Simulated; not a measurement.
Start from Ir in the fcc (Cu type) structure (space group Fm-3m, No. 225; relaxed with 0.1 eV smearing).

```
Ir
1.0
    0.00000     1.93563     1.93563
    1.93563     0.00000     1.93563
    1.93563     1.93563     0.00000
Ir
1
Direct
  0.00000   0.00000   0.00000
```

Cartesian axes are those of the cell as printed.

Level of theory: PBE, PAW, 420 eV (no spin-orbit coupling), earlier PAW set.

Strains are applied to the cell and any free atomic positions relax; under biaxial strain the out-of-plane vector relaxes too.

One change was made to it. Results:

```csv
quantity,base,after
pressure,0.0 GPa,-5.5 GPa
energy relative to the base (free energy F),0 meV/atom,+4.2 meV/atom
```

Q: Which of these changes matches the shifts?
(A) uniaxial strain ε_xx = +0.33 %
(B) tensor shear ε_yz = −0.94 %
(C) biaxial strain −1.51 %, plane normal [001], relaxed out of plane
(D) isotropic strain +0.55 %
(E) biaxial strain −1.43 %, plane normal [001], relaxed out of plane

A: D, isotropic strain +0.55 %. For comparison, the pressure in the other runs: uniaxial strain ε_xx = +0.33 % gives -1.1 GPa; tensor shear ε_yz = −0.94 % gives 0.2 GPa; biaxial strain −1.43 %, plane normal [001], relaxed out of plane gives 6.5 GPa; biaxial strain −1.51 %, plane normal [001], relaxed out of plane gives 6.9 GPa.

Whether these cells are dynamically stable was not tested. The final runs are not spin-polarised.
